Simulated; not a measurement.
A periodic model of liquid or glassy (it is in mid-quench) Ge₁₄Sb₁₄S₃₂: The frame is taken from the quench, at a set temperature of 978 K (mean kinetic temperature of the ramp that ends there 993 K), run with the CHGNet potential and a short-range wall. The volume is set by the preparation, not predicted. It is a model cell: composition and starting density were chosen by hand, and all elements were melted together. Levels lie close to the Fermi energy in this frame, and no moments were tried. The stretch lasted under a few ps.

```yaml
crystal:
  lattice:
    - [11.91576, 0.00000, 0.00000]
    - [0.00000, 11.91576, 0.00000]
    - [0.00000, 0.00000, 11.91576]
  atoms:
    - { symbol: Ge, position: [0.67988, 0.74082, 0.03167] }
    - { symbol: Ge, position: [0.68723, 0.88648, 0.60974] }
    - { symbol: Ge, position: [0.70877, 0.33014, 0.32192] }
    - { symbol: Ge, position: [0.95523, 0.08648, 0.85701] }
    - { symbol: Ge, position: [0.31423, 0.63664, 0.34041] }
    - { symbol: Ge, position: [0.01306, 0.03736, 0.48465] }
    - { symbol: Ge, position: [0.46197, 0.17789, 0.95859] }
    - { symbol: Ge, position: [0.60581, 0.29240, 0.75900] }
    - { symbol: Ge, position: [0.97797, 0.73163, 0.40494] }
    - { symbol: Ge, position: [0.60877, 0.05919, 0.15685] }
    - { symbol: Ge, position: [0.25337, 0.97289, 0.41881] }
    - { symbol: Ge, position: [0.66431, 0.03503, 0.85585] }
    - { symbol: Ge, position: [0.93046, 0.47892, 0.04300] }
    - { symbol: Ge, position: [0.46047, 0.75678, 0.11037] }
    - { symbol: Sb, position: [0.65921, 0.10744, 0.41632] }
    - { symbol: Sb, position: [0.32744, 0.92835, 0.90090] }
    - { symbol: Sb, position: [0.03095, 0.39636, 0.47320] }
    - { symbol: Sb, position: [0.94660, 0.03797, 0.15795] }
    - { symbol: Sb, position: [0.39943, 0.39843, 0.92937] }
    - { symbol: Sb, position: [0.52204, 0.74759, 0.43807] }
    - { symbol: Sb, position: [0.07108, 0.50433, 0.74319] }
    - { symbol: Sb, position: [0.39025, 0.72213, 0.71669] }
    - { symbol: Sb, position: [0.69055, 0.51574, 0.15452] }
    - { symbol: Sb, position: [0.08697, 0.58763, 0.26061] }
    - { symbol: Sb, position: [0.76959, 0.45186, 0.60343] }
    - { symbol: Sb, position: [0.06061, 0.72240, 0.01498] }
    - { symbol: Sb, position: [0.00833, 0.27806, 0.19173] }
    - { symbol: Sb, position: [0.27164, 0.22016, 0.63235] }
    - { symbol: S, position: [0.54377, 0.45875, 0.73694] }
    - { symbol: S, position: [0.47674, 0.19575, 0.62153] }
    - { symbol: S, position: [0.92135, 0.66320, 0.62065] }
    - { symbol: S, position: [0.86893, 0.48284, 0.30466] }
    - { symbol: S, position: [0.02504, 0.83633, 0.22887] }
    - { symbol: S, position: [0.91204, 0.30223, 0.59877] }
    - { symbol: S, position: [0.74237, 0.96434, 0.02357] }
    - { symbol: S, position: [0.29672, 0.21433, 0.86790] }
    - { symbol: S, position: [0.11425, 0.52268, 0.98036] }
    - { symbol: S, position: [0.05698, 0.09746, 0.67419] }
    - { symbol: S, position: [0.45580, 0.29771, 0.11207] }
    - { symbol: S, position: [0.85472, 0.62967, 0.95924] }
    - { symbol: S, position: [0.66915, 0.71066, 0.24163] }
    - { symbol: S, position: [0.29298, 0.84530, 0.08612] }
    - { symbol: S, position: [0.72774, 0.21424, 0.89526] }
    - { symbol: S, position: [0.12674, 0.58116, 0.52586] }
    - { symbol: S, position: [0.24679, 0.44139, 0.28570] }
    - { symbol: S, position: [0.08238, 0.07258, 0.98276] }
    - { symbol: S, position: [0.13148, 0.87150, 0.51236] }
    - { symbol: S, position: [0.80425, 0.69820, 0.49508] }
    - { symbol: S, position: [0.51766, 0.80281, 0.86365] }
    - { symbol: S, position: [0.82822, 0.18764, 0.29375] }
    - { symbol: S, position: [0.82831, 0.95643, 0.46280] }
    - { symbol: S, position: [0.25720, 0.43961, 0.72804] }
    - { symbol: S, position: [0.59579, 0.93773, 0.29205] }
    - { symbol: S, position: [0.47846, 0.57305, 0.17996] }
    - { symbol: S, position: [0.14582, 0.11133, 0.36335] }
    - { symbol: S, position: [0.17197, 0.76662, 0.83508] }
    - { symbol: S, position: [0.39507, 0.59494, 0.50513] }
    - { symbol: S, position: [0.45047, 0.90273, 0.58684] }
    - { symbol: S, position: [0.63017, 0.45090, 0.45567] }
    - { symbol: S, position: [0.80677, 0.93291, 0.77325] }
```

The numbers are results of PBE-D3(BJ), scalar-relativistic without spin-orbit coupling (plane waves to 420 eV, PAW), not measurements. Sampling: one k-point at (1/4, 1/4, 1/4); Fermi-Dirac width 0.1 eV; no spin polarisation. One k-point is coarse where levels lie close to the Fermi energy, as here: forces can move by some tenths of an eV/Å on a denser mesh.

**Question.** What static pressure (without the ions' kinetic part) does the frame have on this sampling and cutoff?

**Answer.** -0.38 GPa

**Question.** Give the forces on the atoms.

**Answer.** 
```csv
atom,Fx,Fy,Fz
Ge1,0.20,0.56,0.29
Ge2,0.72,-0.06,-0.01
Ge3,-1.34,1.84,-0.78
Ge4,-1.48,0.19,-1.89
Ge5,-0.35,-0.45,-0.84
Ge6,-0.34,-0.62,1.24
Ge7,1.31,-1.27,0.26
Ge8,-0.20,-1.18,-0.25
Ge9,0.64,0.99,-0.04
Ge10,0.25,0.88,-1.22
Ge11,2.26,-0.86,-0.47
Ge12,-0.88,-0.79,-0.16
Ge13,0.19,-0.96,0.35
Ge14,0.97,0.06,0.03
Sb15,-0.16,-1.17,0.40
Sb16,0.00,-0.78,-0.25
Sb17,1.64,0.36,-1.79
Sb18,0.42,-0.65,-0.21
Sb19,-0.24,0.70,-0.03
Sb20,-0.10,0.55,0.33
Sb21,0.27,0.58,0.40
Sb22,-0.01,0.66,-0.38
Sb23,-0.70,-0.08,0.67
Sb24,0.51,-0.63,-0.52
Sb25,-0.89,0.63,0.81
Sb26,0.29,0.45,-0.22
Sb27,-0.05,-0.10,0.55
Sb28,0.36,0.53,0.72
S29,-0.35,1.47,0.60
S30,0.21,-0.14,0.22
S31,-0.82,0.24,0.05
S32,0.57,-0.29,-0.11
S33,-0.48,0.61,-0.03
S34,-0.75,-0.72,0.82
S35,-0.23,-0.27,1.09
S36,-1.34,0.18,-0.04
S37,0.13,-0.71,-0.56
S38,0.45,0.25,0.12
S39,-0.41,0.18,-0.62
S40,0.30,0.90,-0.26
S41,1.84,-0.04,-0.25
S42,-0.82,-0.01,0.37
S43,0.63,0.88,-0.25
S44,-0.60,-0.63,0.45
S45,-0.76,0.83,0.01
S46,1.22,-0.59,1.26
S47,-1.28,-0.39,0.46
S48,-0.49,-0.05,0.58
S49,-1.00,0.10,0.15
S50,1.47,-0.46,-0.21
S51,-0.13,0.74,-0.22
S52,0.57,-0.24,-0.30
S53,-0.05,0.09,1.20
S54,-1.51,-0.81,-0.50
S55,-0.86,1.46,-0.58
S56,0.72,0.44,-0.56
S57,0.26,-0.42,0.57
S58,-0.34,-1.19,0.11
S59,0.23,-0.56,0.15
S60,0.33,-0.25,-0.74
```
(forces in eV/Å)
